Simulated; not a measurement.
Starting structure for the (10-10) surface of rhombohedral Sb in its 1x1 cell, outermost plane spacing 1.25 Å in the ideal cut.

```yaml
crystal:
  lattice:
    - [4.32119, 0.00000, 0.00000]
    - [0.00000, 11.03569, 0.00000]
    - [0.00000, 0.00000, 26.00000]
  atoms:
    - { symbol: Sb, position: [0.50000, 0.90308, 0.30809] }
    - { symbol: Sb, position: [0.50000, 0.43025, 0.30809] }
    - { symbol: Sb, position: [0.00000, 0.56975, 0.35607] }
    - { symbol: Sb, position: [0.00000, 0.09692, 0.35607] }
    - { symbol: Sb, position: [0.50000, 0.23641, 0.40404] }
    - { symbol: Sb, position: [0.50000, 0.76359, 0.40404] }
    - { symbol: Sb, position: [0.00000, 0.90308, 0.45202] }
    - { symbol: Sb, position: [0.00000, 0.43025, 0.45202] }
    - { symbol: Sb, position: [0.50000, 0.56975, 0.50000] }
    - { symbol: Sb, position: [0.50000, 0.09692, 0.50000] }
    - { symbol: Sb, position: [0.00000, 0.23641, 0.54798] }
    - { symbol: Sb, position: [0.00000, 0.76359, 0.54798] }
    - { symbol: Sb, position: [0.50000, 0.90308, 0.59596] }
    - { symbol: Sb, position: [0.50000, 0.43025, 0.59596] }
    - { symbol: Sb, position: [0.00000, 0.56975, 0.64393] }
    - { symbol: Sb, position: [0.00000, 0.09692, 0.64393] }
    - { symbol: Sb, position: [0.50000, 0.23641, 0.69191] }
    - { symbol: Sb, position: [0.50000, 0.76359, 0.69191] }
```

Method: PBE with D3(BJ) dispersion (plane waves to 420 eV, PAW).

Slab: 18 atoms, 10.0 Å thick at the start (thin: gaps and levels are the slab's own); k 9x4x1, smearing 0.1 eV, dipole-corrected; all atoms relaxed; start symmetry kept, larger cells not searched; no spin, no spin-orbit, no U.

Q: Which atoms move most when this structure relaxes, how far, and what energy is gained?

A: the energy falls by 1.18 eV. Moves over a fifth of the largest (Å, atoms counted from 1):

| atom | Δx | Δy | Δz |
|---|---|---|---|
| Sb4 | 0.00 | -0.41 | -0.08 |
| Sb15 | 0.00 | 0.41 | 0.08 |
| Sb2 | 0.00 | -0.24 | 0.14 |
| Sb17 | 0.00 | 0.24 | -0.14 |
| Sb5 | 0.00 | 0.22 | 0.08 |
| Sb14 | 0.00 | -0.22 | -0.08 |
| Sb7 | 0.00 | 0.16 | -0.05 |
| Sb12 | 0.00 | -0.16 | 0.05 |
| Sb1 | 0.00 | 0.05 | 0.14 |
| Sb8 | 0.00 | -0.14 | -0.05 |
| Sb9 | 0.00 | 0.15 | 0.00 |
| Sb10 | 0.00 | -0.15 | 0.00 |
| Sb11 | 0.00 | 0.14 | 0.05 |
| Sb18 | 0.00 | -0.05 | -0.14 |
| Sb3 | 0.00 | -0.11 | -0.07 |
| Sb16 | 0.00 | 0.11 | 0.07 |
| Sb6 | 0.00 | -0.08 | 0.08 |
| Sb13 | 0.00 | 0.08 | -0.08 |

Path of the relaxation:

| step | E − E_final (eV) | largest force component (eV/Å) |
|---|---|---|
| 1 | 1.182 | 1.000 |
| 2 | 0.381 | 0.690 |
| 3 | 0.183 | 0.491 |
| 4 | 0.076 | 0.196 |
| 5 | 0.020 | 0.155 |
| 6 | 0.002 | 0.043 |
| 7 | 0.000 | 0.010 |
